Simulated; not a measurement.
The starting structures come from a database of crystals and need not be the phases stable at ambient conditions.

 Where the default PAW files enter, the runs use the earlier of the program's two default sets.

**Evanescent states of GaS (P6_3/mmc, not sure to be the ambient phase, 8 atoms a cell, 21.4 Å³ an atom) along the normal of (110)**

Method: PBEsol (plane waves, PAW).

The gap is the functional's own, uncorrected, and κ follows it; spin-orbit coupling is left out. Mid-gap values are interpolated between the computed energies.

Energies count from the valence-band top; κ is the least over a 6×2 mesh across the current.

```csv
E (eV),κ (1/Å),where
0.04,0.173,Γ
0.12,0.173,Γ
0.20,0.172,Γ
0.28,0.171,Γ
0.36,0.169,Γ
0.44,0.166,Γ
0.52,0.163,Γ
0.60,0.160,Γ
0.68,0.155,Γ
0.76,0.150,Γ
0.84,0.144,Γ
0.92,0.137,Γ
1.00,0.129,Γ
1.08,0.120,Γ
1.16,0.108,Γ
1.24,0.094,Γ
1.32,0.076,Γ
1.40,0.035,off Γ
```

Question: How thick must the barrier be to attenuate the transmission by 10^4 when the electrodes' Fermi level lies at 1.00 eV, and what attenuation does that film give at 1.08 eV?

Answer: d = 4 ln 10 / (2 × 0.129) = 35.7 Å. At 1.08 eV it gives 4 × 0.120/0.129 = 3.7 decades.
